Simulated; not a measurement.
Given:

```xyz
6
Lattice="3.5580 0.0000 0.0000 0.0000 5.1719 0.0000 0.0000 0.0000 3.5580" Properties=species:S:1:pos:R:3 pbc="T T T"
Hf     1.7790     2.5859     1.7790
Hf     0.0000     0.0000     0.0000
O      1.7790     1.5660     0.0000
O      1.7790     4.1519     0.0000
O      0.0000     1.0199     1.7790
O      0.0000     3.6059     1.7790
```

Space group of this cell: P4_2/nmc. The cell is taken as given; by r2SCAN its mean pressure is 4.1 GPa.

The current runs along the normal of the first two printed vectors, the (100) plane. All runs by the program, plane waves and PAW, without spin-orbit coupling; the base is r2SCAN.

| run | mean pressure (GPa) | gap (eV) | mid-gap κ (1/Å) |
|---|---|---|---|
| base | 4.1 | 5.31 | 0.422 |
| all lengths scaled by 0.98 | 23.2 | … | … |
| all lengths scaled by 1.02 | -10.5 | 5.06 | 0.425 |
| lda in place of r2scan | -4.8 | 4.56 | 0.381 |
| lengths across the current scaled by 0.98, ions clamped | 16.2 | … | … |
| lengths across the current scaled by 1.02, ions clamped | -5.7 | 5.10 | 0.426 |
| lengths along the current scaled by 0.97, ions clamped | 13.8 | 5.36 | 0.424 |
| lengths along the current scaled by 1.03, ions clamped | -3.7 | 5.10 | … |
| pbesol in place of r2scan | 1.9 | 4.64 | 0.387 |

Problem. Some entries are withheld; supply them.

Solution. 
- all lengths scaled by 0.98, gap (eV): 5.53
- all lengths scaled by 0.98, mid-gap κ (1/Å): 0.419
- lengths across the current scaled by 0.98, ions clamped, gap (eV): 5.35
- lengths across the current scaled by 0.98, ions clamped, mid-gap κ (1/Å): 0.419
- lengths along the current scaled by 1.03, ions clamped, mid-gap κ (1/Å): 0.423
